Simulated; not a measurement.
A self-consistent single point of KFe2Se2 (I4/mmm, 5 atoms in the cell) with the unnamed code.

Method: PBEsol, PAW files made with PBE (plane waves; the unnamed code).

```
CELL_PARAMETERS angstrom
     -1.87078     1.87078     7.37050
      1.87078    -1.87078     7.37050
      1.87078     1.87078    -7.37050
ATOMIC_POSITIONS crystal
  K  0.00000 0.00000 0.00000
  Fe 0.75000 0.25000 0.50000
  Fe 0.25000 0.75000 0.50000
  Se 0.64118 0.64118 0.00000
  Se 0.35882 0.35882 0.00000
```
Moments meant for the start (each program seeds them in its own way; μB, in the order of the atoms K Fe Fe Se Se): 0.0 4.0 4.0 0.0 0.0.

Reference input (self-consistent single point, DFT, PBEsol, plane waves, PAW files made with PBE): kpoints.mp_grid.grid = 7 7 7; hamiltonian.xc = pbesol; hamiltonian.pseudopotentials = {kind: paw} (the program's default PAW files); magnetization.spin_polarized = true; scf.occupations.method = cold; scf.occupations.width = 0.1 eV. This run's input differs from it in these lines:

Unnamed-code input:
```diff
@@ -19,3 +19,3 @@
 scf:
-  occupations: { method: cold, width: 0.1 }
+  occupations: { method: cold, width: 0.3 }
 output:
```

Log, with long lists cut:

```
SCF iter   1: F=—  HF=-21263.828727 eV  |F-HF|=—  |Δ(HF+E_count)|=         —  Δρ=6.52e-2 (↑3.10e-2 ↓6.52e-2)  dr2=5.58e0  dr2_m=1.54e0  M=5.957 μB ∫|m|=6.065 μB  β_m=0.30  ethr=3.10e-3  ⟨swp⟩=7.7  Hψ=14867  notcnv=0
Mixer restart at iter 1: flushing history
all-band conjugate gradients solve this SCF's bands
preconditioner: auto → Kerker (q_TF=auto, 2.575 Å⁻¹)
spin=Collinear: Kerker preconditioning applied to the charge; magnetization (m = ρ↑ − ρ↓) channel mixes plain (no charge-response kernel on spin).
   [... lines left out ...]
SCF iter  17: F=—  HF=-21264.490136 eV  |F-HF|=—  |Δ(HF+E_count)|=   8.00e-8  S|Δr|=    0.00e0  Δρ=1.41e-5 (↑8.05e-6 ↓1.41e-5)  dr2=1.06e-6  dr2_m=1.06e-8  M=5.899 μB ∫|m|=6.052 μB  β_m=0.92  ethr=1.29e-9  ⟨swp⟩=2.1  Hψ=4650  notcnv=0  defer=323
SCF iter  18: F=-21264.490135 eV  HF=-21264.490135 eV  |F-HF|=1.89e-8  |Δ(HF+E_count)|=   1.49e-7  S|Δr|=    0.00e0  Δρ=2.65e-6 (↑2.40e-6 ↓2.65e-6)  dr2=3.05e-8  dr2_m=4.58e-9  M=5.899 μB ∫|m|=6.052 μB  ethr=1.37e-10  ⟨swp⟩=9.5  Hψ=17919  notcnv=0
SCF 1 converged in 18 iterations: F = -21264.490135 eV  dr2 = 3.05e-8
Stability not checked (fill_not_monotonic)
Magnetization: 5.8991 μB (39.4495 up, 33.5505 down)
Absolute magnetization: 6.0502 μB (∫|ρ↑−ρ↓|, with the PAW one-centre terms)
Spin contamination: 0.1191 ħ² per cell (⟨S²⟩ above its minimum at these occupations)
Per-site moments (μB) at R_I (Å): [(0.02384908106500447, 1.3885247606631144), (2.7594244913037564, 1.0165435667507199), (2.759424491303756, 1.0165435667507199), (0.049775638808209205, 1.01654356675072), (0.049775638808209344, 1.0165435667507199)]
Free energy (F): -21264.490135 eV
Internal energy: -21264.569162 eV  (E = F + TS)
   [... lines left out ...]
Fermi energy:    9.764105 eV
   [... lines left out ...]
  atom   5  Se    -0.00000000    -0.00000000    -0.12815436
--- Stress (GPa, compression-positive) ---
       -2.505445      -0.000000      -0.000000
       -0.000000      -2.505445      -0.000000
       -0.000000      -0.000000      -1.890263
  P = ⅓ Tr σ = -2.3004 GPa (-23.004 kbar)
  The stress holds the Pulay correction. Without it, at fixed plane waves, as pw.x and ABINIT print it: P = -2.3465 GPa
```

The run converged in 18 iterations. Against the reference run the free energy goes up by 7.2 meV/atom, the pressure goes from -1.94 to -2.30 GPa, the largest force goes from 0.018 to 0.128 eV/Å and the size of the net moment hardly changes (1.20 to 1.18 μB/atom).

The starting cell comes from a database of computed structures (which also holds hypothetical and non-ambient phases and stackings), without a prior relaxation at this level. Its lattice was rescaled by a random factor within 2.5 % of one. The magnetic order is the one reached from the typed start; others were not searched systematically. The unnamed code's pressure includes its estimate of the finite-basis (Pulay) stress.

Cost on one core of a shared machine: roughly 30 s.
